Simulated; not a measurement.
## Be2C, response to strain

Take Be2C (space group Fm-3m, No. 225) as the base.

```
CELL_PARAMETERS angstrom
      0.00000     2.16425     2.16425
      2.16425     0.00000     2.16425
      2.16425     2.16425     0.00000
ATOMIC_POSITIONS crystal
  Be 0.25000 0.25000 0.25000
  Be 0.75000 0.75000 0.75000
  C  0.00000 0.00000 0.00000
```

Cartesian axes are those of the cell as printed.

Strains are applied to the cell and any free atomic positions relax.

The values are results of plane-wave PAW DFT at the PBE level (unnamed code 420 eV), scalar-relativistic without spin-orbit coupling, not measurements.

Notes on the quantities. energy relative to the base: free energy F; pressure: mean of the normal stresses, compression positive.

```tsv
case	energy relative to the base	band gap	pressure	shortest interatomic distance
base	0 meV/atom	1.17 eV	-0.01 GPa	3.542 bohr
uniaxial strain ε_zz = −2.50 %	+7.8 meV/atom	0.81 eV	5.38 GPa	3.513 bohr
uniaxial strain ε_zz = −1.50 %	+2.8 meV/atom	0.95 eV	3.14 GPa	3.524 bohr
uniaxial strain ε_zz = −1.00 %	+1.2 meV/atom	1.03 eV	2.06 GPa	3.530 bohr
uniaxial strain ε_zz = −0.50 %	+0.3 meV/atom	1.10 eV	1.02 GPa	3.536 bohr
uniaxial strain ε_zz = +0.50 %	+0.3 meV/atom	1.13 eV	-1.00 GPa	3.548 bohr
uniaxial strain ε_zz = +1.00 %	+1.2 meV/atom	1.09 eV	-1.97 GPa	3.554 bohr
uniaxial strain ε_zz = +1.50 %	+2.7 meV/atom	1.06 eV	-2.92 GPa	3.560 bohr
uniaxial strain ε_zz = +2.00 %	+4.7 meV/atom	1.02 eV	-3.84 GPa	3.566 bohr
uniaxial strain ε_zz = +3.00 %	+10 meV/atom	0.94 eV	-5.61 GPa	3.578 bohr
```

No phonon test of stability was made.
